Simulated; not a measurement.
F on the O site in ferroelectric LiNbO3: one set of geometries, relaxed with PBE, evaluated (PAW, plane waves to 420 eV, 500 eV under r2SCAN) with PBE, r2SCAN.

Details: 120-site cell; 2×2×2 Γ-centred k-points; start: the O site; charged states image-corrected; energies good to tenths of an eV; flagged in the runs: a host whose relaxation on this sampling wasn't shown to rest, a strain field that reaches the edge of the cell.

```
quantity                                                                           PBE  r2SCAN
--------------------------------------------------------------------------------  ----  ------
host gap (eV)                                                                     3.53       ?
ε(+1/0) above the VBM (eV)                                                        3.36       ?
neutral formation energy against F2 molecule in a box, O2 molecule in a box (eV)  0.10       ?
largest moment on one atom at charge 0 (μB)                                       0.14       ?
```

Given the lower rungs, what does r2SCAN give?


- host gap (eV), r2SCAN: 3.94
- ε(+1/0) above the VBM (eV), r2SCAN: 3.74
- neutral formation energy against F2 molecule in a box, O2 molecule in a box (eV), r2SCAN: 0.08
- largest moment on one atom at charge 0 (μB), r2SCAN: 0.17

The program is a first-principles code.
